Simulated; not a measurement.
Starting geometry of a relaxation of a model of amorphous IGZO (In₁₀Ga₁₀Zn₁₀O₄₀), as a machine-learned potential (CHGNet) left it. It is a model cell: composition and starting density were chosen by hand, and all elements were melted together.

```
GaInZnO4
1.0
    9.49264     0.00000     0.00000
    0.00000     9.49264     0.00000
    0.00000     0.00000     9.49264
In Ga Zn O
10 10 10 40
Direct
  0.43187   0.75674   0.86806
  0.76036   0.98032   0.33946
  0.17197   0.35356   0.48200
  0.70614   0.72379   0.67671
  0.39880   0.12372   0.03264
  0.02699   0.45036   0.11299
  0.70914   0.94313   0.96753
  0.99385   0.83257   0.15297
  0.48972   0.21168   0.33372
  0.24644   0.49055   0.79695
  0.89031   0.38887   0.76617
  0.99879   0.06646   0.61074
  0.77565   0.60198   0.01906
  0.83008   0.31034   0.42771
  0.08640   0.14554   0.23744
  0.34116   0.12874   0.69270
  0.04494   0.12038   0.91547
  0.19338   0.69177   0.30855
  0.40453   0.50316   0.14451
  0.54250   0.39380   0.59654
  0.41425   0.60397   0.46875
  0.56633   0.36323   0.88936
  0.69772   0.61713   0.33464
  0.99133   0.60817   0.54127
  0.69298   0.12400   0.67926
  0.22156   0.82006   0.62606
  0.42680   0.84188   0.20998
  0.01159   0.76821   0.83236
  0.75429   0.27659   0.09442
  0.49744   0.92009   0.51226
  0.95387   0.39068   0.57143
  0.01976   0.31532   0.32159
  0.22068   0.81262   0.15874
  0.39659   0.38758   0.44302
  0.99082   0.99434   0.30628
  0.69941   0.93541   0.74645
  0.68855   0.32672   0.71043
  0.68462   0.79105   0.46382
  0.98641   0.21506   0.07787
  0.39772   0.32558   0.74589
  0.22013   0.51030   0.21723
  0.23993   0.11510   0.87620
  0.96866   0.65542   0.01603
  0.72345   0.20287   0.28198
  0.96104   0.94165   0.95110
  0.31200   0.78259   0.44182
  0.51615   0.59566   0.65371
  0.22052   0.71494   0.81650
  0.48253   0.32532   0.13271
  0.66196   0.71466   0.90929
  0.00534   0.68174   0.35177
  0.47425   0.91228   0.01774
  0.77248   0.41972   0.93718
  0.19990   0.54866   0.57882
  0.80094   0.50579   0.19082
  0.89217   0.61704   0.72264
  0.39148   0.92591   0.69437
  0.83387   0.11690   0.51264
  0.02787   0.87888   0.64264
  0.93644   0.17734   0.76670
  0.67847   0.43729   0.44842
  0.06591   0.40745   0.88599
  0.50467   0.14560   0.56148
  0.41821   0.53728   0.94961
  0.18023   0.14702   0.57081
  0.27996   0.14421   0.22317
  0.49206   0.63755   0.25783
  0.62077   0.15634   0.96707
  0.76503   0.84397   0.16102
  0.52622   0.98903   0.31753
```

Computed with PBE, scalar-relativistic without spin-orbit coupling (plane waves to 420 eV, PAW). Sampling: the zone centre alone; Fermi-Dirac width 0.02 eV; no spin polarisation. The cell may change its volume and shape.

Bonds are counted up to In-In 3.12 Å, In-Ga 2.90 Å, In-Zn 2.90 Å, In-O 2.60 Å, Ga-Ga 2.68 Å, Ga-Zn 2.68 Å, Ga-O 2.34 Å, Zn-Zn 2.68 Å, Zn-O 2.52 Å, O-O 1.58 Å. Two cations that share two anions don't count as bonded, nor two that share one unless they lie closer than In-In 3.04 Å, In-Ga 2.82 Å, In-Zn 2.82 Å, Ga-Ga 2.61 Å, Ga-Zn 2.61 Å, Zn-Zn 2.61 Å.

### Question
What does the relaxation do?

### Answer
The energy falls by 22 meV/atom in 29 steps, and the largest force component goes from 0.27 to 0.024 eV/Å. The run converged. The volume changes by +4.9 %, to 897.3 Å³ (the energy change holds a step of up to some meV/atom where a fresh plane-wave basis is taken at the new cell). Stress components of up to 0.0 GPa stay. Mean coordination at one set of cut-offs (metal atoms count anions alone where O, N, F or Cl are present): In 5.50 to 5.30, Ga 4.50 to 4.40, Zn 4.80 to 4.20, O 3.70 to 3.48.

### Question
Which 12 atoms move most, and how (Å, apart from the cell's own change and a common shift)?

### Answer

```tsv
atom	dx	dy	dz
Zn21	0.91	0.80	-0.48
Zn23	0.91	-0.06	-0.06
O40	-0.08	-0.43	0.78
Zn30	-0.85	0.25	-0.12
Ga20	0.36	0.40	-0.49
Zn29	-0.43	0.28	0.37
O47	0.26	0.25	-0.51
Zn22	0.29	-0.36	-0.39
O51	0.03	-0.40	0.35
O63	-0.42	-0.21	0.18
O54	0.14	-0.26	0.41
O61	0.43	0.10	-0.23
```
